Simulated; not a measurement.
Zr on the Si site (ZrSiO4 (I4_1/amd) host)

Calculation: PBE, PAW (plane waves to 420 eV). A supercell of 96 sites (1×1×2 repeats of a cell of 48 atoms) was used; the energies come from a 2×2×2 shifted sampling of its zone. Site at the start: the Si site. Finite-size correction: monopole term and site-potential alignment. Dielectric constants: PBE linear response of the host. A cell of this size leaves errors of a few tenths of an eV.  Spin–orbit coupling is left out. Each state is the lowest found from its start.

Charges with a result: +1, 0, −1. Others weren't obtained, and one of them could lie lower, also by skipping a charge.

```json
[
 {"charge": "+1*", "moment (μB)": "0.9", "largest move off a lattice site (Å)": "0.29", "image correction with alignment (eV)": "–"},
 {"charge": "0", "moment (μB)": "not spin-polarised", "largest move off a lattice site (Å)": "0.28", "image correction with alignment (eV)": "0.00"},
 {"charge": "−1†", "moment (μB)": "1.0", "largest move off a lattice site (Å)": "0.29", "image correction with alignment (eV)": "-0.13"}
]
```

* At this level the carrier isn't localised at the defect: at charge +1 holes occupy the valence band. Such a state is shallow or no state of the defect, and this cell gives it no level.

† Not settled in this cell, so no level is given: charge −1: a level filled in part, level within 0.1 eV of a band edge or past it.

Flagged in the runs: a host whose relaxation on this sampling wasn't shown to rest, a strain field that reaches the edge of the cell.

All states together cost roughly 2.4 core-hours.
